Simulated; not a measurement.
## BeS: element substitutions

Base system: BeS in the zinc blende structure (space group F-43m, No. 216; a = 4.876 Å).

Each row replaces one element on all its sites; cell and atoms are relaxed.

The values are results of Kohn–Sham DFT with the PBE functional, run with PAW and 420 eV plane waves, no spin-orbit coupling, not measurements.

Base values:

```
Property   Result
--------  -------
Band gap  3.15 eV
```

**Question.** The aim is a band gap between 3.44 eV and 3.80 eV. Which of these changes reaches it?
(A) Be → Ca
(B) S → P
(C) S → Te

**Answer.** A, Be → Ca. It gives 3.64 eV; S → P gives zero; S → Te gives 2.03 eV. Changes not listed may reach it too

With Te present, leaving out spin-orbit coupling can change the band edges. Whether these cells are dynamically stable was not tested. As relaxed here, BeP and CaS are hypothetical phases, not in the database extracts checked. The final runs are not spin-polarised. An odd electron count without spin: BeP.
